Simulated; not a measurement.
Consider InSe in the beta-GaS type structure (space group P6_3/mmc, No. 194; a = 4.032 Å, c = 16.763 Å; layered, stacked along the Cartesian z axis).

Structures relaxed with PBE-D3(BJ), without spin-orbit coupling, earlier PAW set.

Base:

Simulated powder pattern, Mo Kα, λ = 0.71073 Å (kinematic, ideal powder, no thermal factors, no anomalous dispersion; the 14 strongest lines at most, above 2 %, up to 2θ = 40°):

```csv
2θ (°),I/Imax (%),hkl
9.73,64,(004)
11.68,100,(100)
11.93,50,(101)
13.79,64,(103)
15.22,32,(104)
16.90,96,(105)
20.31,94,(110)
20.73,88,(107)
22.56,43,(114)
26.53,27,(205)
29.18,32,(207)
33.64,25,(215)
35.81,32,(217)
36.06,35,(1 1 12)
```

The change: an isotropic linear strain of +5.62 %, atoms relaxed at fixed cell.

Problem. Predict the new powder pattern, from the (004) line upwards in angle.

Solution. 
Simulated powder pattern, Mo Kα, λ = 0.71073 Å (kinematic, ideal powder, no thermal factors, no anomalous dispersion; the 14 strongest lines at most, above 2 %, up to 2θ = 40°):

```
2θ (°)  d (Å)  I/Imax (%)       hkl
------  -----  ----------  --------
9.21    4.426          60     (004)
11.06   3.688          81     (100)
11.30   3.611          34     (101)
13.05   3.128          55     (103)
14.41   2.833          30     (104)
15.99   2.554          37     (105)
19.21   2.129          78     (110)
19.62   2.086         100     (107)
21.35   1.919          42     (114)
27.59   1.490          37     (207)
27.88   1.475          25  (1 0 11)
33.60   1.229          14     (300)
33.85   1.221          38     (217)
34.08   1.213          21  (2 0 11)
```

Both patterns leave out the (002) line, which lies at a lower angle than (004). The indices refer to the base's conventional cell; one index is shown for lines that coincide.

Whether these cells are dynamically stable was not tested. The final runs are not spin-polarised.
